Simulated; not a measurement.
## HfSiO4 (I4₁/amd, No. 141; start COD 9000852): properties by level of theory

```tsv
level (code)	equilibrium lattice constant a (Å)	c axis length (Å)	cohesive energy (eV/atom)
LDA	6.524	5.923	8.23
PBE	6.647	6.014	7.05
PBEsol	6.584	5.966	7.51
PBE-D3(BJ)	6.608	5.997	7.25
r²SCAN	6.582	5.972	7.19
r²SCAN+rVV10	6.565	5.967	7.33
```

Caveats: the relaxation could not lower the start's symmetry, so the cell can be a saddle point above a distorted one (LDA, PBE, PBEsol, PBE-D3(BJ), r²SCAN, r²SCAN+rVV10). The program's density-functional and Hartree–Fock values are scalar-relativistic unless marked +SOC, with PAW data made under PBE.

Static lattice: no zero-point or thermal effects.

The program is a quantum-chemistry and plane-wave code.
